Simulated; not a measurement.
Step 10 of a relaxation of a melt-quenched model of amorphous carbon (C100). It is a model cell: composition and starting density were chosen by hand, and all elements were melted together.

```
CELL_PARAMETERS angstrom
     10.08679     0.01686     0.03104
      0.01686    10.08741     0.02928
      0.03104     0.02928     9.34014
ATOMIC_POSITIONS crystal
  C  0.65843 0.26399 0.03947
  C  0.66128 0.41491 0.48811
  C  0.54129 0.32938 0.49725
  C  0.20910 0.41780 0.83068
  C  0.64205 0.90272 0.92185
  C  0.40398 0.33220 0.50771
  C  0.86270 0.09163 0.75682
  C  0.52442 0.56798 0.83902
  C  0.91973 0.47711 0.18681
  C  0.81224 0.69847 0.86322
  C  0.54805 0.33461 0.09586
  C  0.08471 0.54898 0.55277
  C  0.54258 0.48278 0.10579
  C  0.36725 0.21647 0.60419
  C  0.26156 0.22724 0.68486
  C  0.34676 0.90665 0.69907
  C  0.73115 0.78673 0.93600
  C  0.81539 0.72869 0.57393
  C  0.76916 0.08678 0.64055
  C  0.54106 0.89345 0.04101
  C  0.01668 0.47281 0.29343
  C  0.95915 0.03965 0.99022
  C  0.83815 0.37507 0.16255
  C  0.69749 0.02785 0.93622
  C  0.98393 0.14878 0.69795
  C  0.51318 0.61012 0.70536
  C  0.83900 0.04511 0.89207
  C  0.71774 0.76439 0.08286
  C  0.59436 0.92459 0.54798
  C  0.99232 0.91776 0.58498
  C  0.09482 0.69380 0.51594
  C  0.21505 0.29365 0.05556
  C  0.12482 0.69393 0.36965
  C  0.42400 0.80591 0.42067
  C  0.61209 0.83413 0.15172
  C  0.19589 0.55962 0.01865
  C  0.79715 0.69214 0.17468
  C  0.66560 0.55031 0.44750
  C  0.44578 0.66934 0.45065
  C  0.32200 0.98337 0.96093
  C  0.10873 0.57989 0.27963
  C  0.91090 0.48808 0.84754
  C  0.08146 0.96456 0.98233
  C  0.12243 0.82885 0.99826
  C  0.58339 0.20169 0.54898
  C  0.29786 0.87562 0.45266
  C  0.31192 0.24246 0.15701
  C  0.16881 0.30376 0.74307
  C  0.29499 0.55825 0.63399
  C  0.87205 0.59200 0.10226
  C  0.62646 0.12821 0.01802
  C  0.90283 0.38594 0.51459
  C  0.00072 0.17007 0.00840
  C  0.47645 0.12064 0.60643
  C  0.25693 0.17402 0.28492
  C  0.43551 0.99256 0.04007
  C  0.76919 0.33396 0.53561
  C  0.13941 0.81239 0.27607
  C  0.08850 0.26308 0.41293
  C  0.64403 0.82159 0.30354
  C  0.91398 0.27689 0.97759
  C  0.79013 0.30582 0.05683
  C  0.20433 0.91946 0.33569
  C  0.76215 0.66241 0.45705
  C  0.47397 0.98508 0.63418
  C  0.09501 0.12089 0.45808
  C  0.72058 0.20280 0.57234
  C  0.21671 0.48833 0.52884
  C  0.03014 0.06626 0.57825
  C  0.49988 0.11190 0.08630
  C  0.75334 0.73488 0.31804
  C  0.54222 0.59026 0.36509
  C  0.83324 0.66729 0.71247
  C  0.14489 0.62436 0.13738
  C  0.55087 0.54062 0.96811
  C  0.24555 0.54534 0.77750
  C  0.19374 0.05012 0.98571
  C  0.21445 0.77853 0.89242
  C  0.18490 0.06485 0.34282
  C  0.41850 0.61712 0.59976
  C  0.10023 0.82954 0.58905
  C  0.24892 0.87282 0.59051
  C  0.73586 0.95833 0.58458
  C  0.99595 0.35901 0.39668
  C  0.30637 0.88322 0.84116
  C  0.28379 0.39200 0.44516
  C  0.84937 0.87366 0.57046
  C  0.52950 0.55010 0.23065
  C  0.21962 0.29510 0.36059
  C  0.44987 0.23981 0.12883
  C  0.20355 0.41889 0.98210
  C  0.86633 0.58881 0.94979
  C  0.14349 0.18027 0.00913
  C  0.55959 0.86414 0.41995
  C  0.89533 0.54478 0.71116
  C  0.12071 0.76521 0.13029
  C  0.22938 0.63764 0.89296
  C  0.02986 0.27044 0.75302
  C  0.95138 0.35429 0.86096
  C  0.95778 0.48873 0.58728
```

Computed with PBE-D3(BJ), scalar-relativistic without spin-orbit coupling (plane waves to 420 eV, PAW). Sampling: one k-point at (1/4, 1/4, 1/4); Fermi-Dirac width 0.05 eV; no spin polarisation.

Task: Predict the force on each atom.

Result: 
| atom | Fx | Fy | Fz |
|---|---|---|---|
| C1 | -0.09 | 0.06 | -0.08 |
| C2 | 0.00 | 0.03 | 0.04 |
| C3 | -0.01 | 0.06 | 0.04 |
| C4 | -0.02 | -0.06 | -0.04 |
| C5 | -0.02 | 0.02 | -0.10 |
| C6 | 0.03 | -0.04 | 0.01 |
| C7 | 0.00 | 0.01 | 0.02 |
| C8 | 0.40 | 0.29 | -0.14 |
| C9 | 0.01 | -0.08 | 0.23 |
| C10 | 0.04 | 0.01 | -0.09 |
| C11 | -0.04 | 0.09 | -0.07 |
| C12 | -0.08 | 0.04 | 0.05 |
| C13 | 0.07 | 0.05 | -0.21 |
| C14 | -0.01 | 0.00 | 0.02 |
| C15 | -0.08 | 0.00 | -0.07 |
| C16 | 0.06 | 0.01 | -0.02 |
| C17 | 0.04 | 0.03 | 0.06 |
| C18 | -0.06 | 0.08 | 0.03 |
| C19 | -0.01 | -0.04 | -0.07 |
| C20 | 0.05 | -0.06 | 0.06 |
| C21 | -0.05 | 0.01 | -0.04 |
| C22 | 0.00 | 0.02 | 0.02 |
| C23 | 0.18 | 0.02 | -0.31 |
| C24 | -0.04 | -0.01 | -0.02 |
| C25 | 0.04 | -0.02 | -0.05 |
| C26 | -0.38 | 0.02 | -0.35 |
| C27 | -0.03 | 0.00 | -0.05 |
| C28 | 0.12 | -0.02 | -0.14 |
| C29 | 0.01 | 0.02 | 0.02 |
| C30 | -0.05 | -0.04 | -0.04 |
| C31 | 0.01 | -0.07 | 0.02 |
| C32 | -0.03 | 0.09 | -0.06 |
| C33 | 0.01 | 0.00 | 0.03 |
| C34 | 0.08 | -0.15 | 0.04 |
| C35 | -0.09 | 0.12 | 0.05 |
| C36 | 0.03 | 0.01 | 0.00 |
| C37 | 0.16 | -0.25 | 0.04 |
| C38 | 0.09 | 0.04 | 0.07 |
| C39 | -0.08 | 0.08 | 0.05 |
| C40 | 0.01 | 0.00 | 0.07 |
| C41 | 0.08 | 0.09 | -0.03 |
| C42 | 0.09 | 0.06 | 0.02 |
| C43 | 0.14 | -0.03 | -0.01 |
| C44 | -0.03 | -0.02 | 0.00 |
| C45 | -0.04 | -0.03 | 0.07 |
| C46 | -0.06 | 0.07 | 0.05 |
| C47 | 0.01 | 0.00 | 0.04 |
| C48 | 0.13 | 0.01 | 0.02 |
| C49 | -0.02 | -0.06 | -0.06 |
| C50 | -0.15 | 0.23 | -0.04 |
| C51 | 0.09 | 0.00 | -0.04 |
| C52 | 0.10 | -0.03 | -0.13 |
| C53 | 0.03 | 0.00 | -0.01 |
| C54 | -0.01 | 0.02 | -0.02 |
| C55 | -0.07 | -0.12 | 0.06 |
| C56 | -0.02 | -0.04 | -0.04 |
| C57 | -0.05 | -0.04 | 0.03 |
| C58 | 0.04 | 0.04 | -0.02 |
| C59 | -0.07 | 0.02 | 0.01 |
| C60 | -0.08 | 0.04 | 0.00 |
| C61 | 0.00 | -0.07 | 0.03 |
| C62 | -0.13 | 0.04 | 0.23 |
| C63 | 0.00 | -0.11 | -0.02 |
| C64 | -0.09 | -0.10 | -0.09 |
| C65 | -0.04 | -0.02 | 0.00 |
| C66 | 0.01 | -0.10 | -0.02 |
| C67 | 0.03 | 0.04 | 0.03 |
| C68 | 0.02 | 0.06 | 0.04 |
| C69 | -0.02 | 0.09 | 0.03 |
| C70 | 0.04 | 0.02 | -0.05 |
| C71 | -0.04 | -0.05 | 0.01 |
| C72 | -0.02 | 0.28 | 0.01 |
| C73 | 0.01 | -0.19 | 0.23 |
| C74 | 0.01 | -0.06 | 0.04 |
| C75 | -0.15 | -0.13 | 0.33 |
| C76 | 0.03 | -0.03 | -0.01 |
| C77 | -0.08 | 0.01 | -0.04 |
| C78 | -0.03 | -0.05 | -0.02 |
| C79 | 0.09 | 0.17 | -0.05 |
| C80 | 0.18 | 0.07 | 0.15 |
| C81 | 0.04 | 0.02 | 0.00 |
| C82 | -0.06 | -0.05 | -0.04 |
| C83 | 0.02 | -0.04 | 0.02 |
| C84 | 0.01 | -0.07 | 0.05 |
| C85 | -0.01 | -0.02 | 0.03 |
| C86 | -0.08 | -0.03 | -0.09 |
| C87 | -0.03 | 0.07 | 0.01 |
| C88 | 0.04 | -0.28 | 0.19 |
| C89 | 0.01 | 0.07 | 0.01 |
| C90 | -0.02 | -0.16 | -0.13 |
| C91 | -0.04 | -0.02 | 0.12 |
| C92 | -0.01 | -0.05 | 0.09 |
| C93 | 0.04 | -0.03 | 0.03 |
| C94 | -0.01 | 0.00 | -0.04 |
| C95 | -0.10 | 0.09 | 0.02 |
| C96 | 0.02 | 0.03 | -0.05 |
| C97 | 0.04 | 0.01 | -0.03 |
| C98 | -0.09 | 0.00 | 0.05 |
| C99 | -0.01 | -0.01 | 0.06 |
| C100 | 0.07 | 0.03 | -0.03 |
(forces in eV/Å)
